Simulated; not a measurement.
# Hypothetical zinc blende RhSb: response to strain

The parent structure is RhSb in the zinc blende structure (space group F-43m, No. 216; a = 5.905 Å; a hypothetical phase, not in the database extracts checked; relaxed with 0.1 eV smearing). Axes: x, y, z lie along the cube axes.

Strains are applied to the cell and any free atomic positions relax.

All numbers come from PBE/PAW, spin-orbit coupling left out.

Candidates:
(a) isotropic strain +3.50 %
(b) strain tensor (xx, yy, zz, yz, xz, xy) = (−0.40, −0.91, −0.45, −0.53, −0.58, +1.24) %
(c) tensor shear ε_xy = −0.45 %

Notes on the quantities. energy relative to the base: free energy F.

Order them by energy relative to the base, lowest first.

(c) tensor shear ε_xy = −0.45 % (0.0 meV/atom), (b) strain tensor (xx, yy, zz, yz, xz, xy) = (−0.40, −0.91, −0.45, −0.53, −0.58, +1.24) % (+1.7 meV/atom), (a) isotropic strain +3.50 % (+69 meV/atom)

The cubic parent is held by symmetry and is elastically unstable against shear: in the sheared cells (b) and (c) the shear stress drives the strain further instead of restoring the cube, so the 0.0 meV/atom of (c) does not mark a stable minimum. No phonon test of stability was made. The final runs are not spin-polarised.
